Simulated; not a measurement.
```
Ca
1.0
    3.91030     0.00000     0.00000
   -1.95515     3.38642     0.00000
    0.00000     0.00000    25.54198
Ca
8
Direct
  0.00000   0.00000   0.00000
  0.33333   0.66667   0.12500
  0.66667   0.33333   0.25000
  0.00000   0.00000   0.37500
  0.33333   0.66667   0.50000
  0.66667   0.33333   0.62500
  0.00000   0.00000   0.75000
  0.33333   0.66667   0.87500
```

The numbers are results of PBE (plane waves to 420 eV, PAW), not measurements. Spin–orbit coupling is left out. Its k-point mesh 27×27×6, Fermi–Dirac width 0.1 eV.

Problem. This stack holds a planar fault. Which, and at what energy?

Solution. 1 × intrinsic fault in 3C of Ca, layers hcccccch; about 15 mJ/m² each.
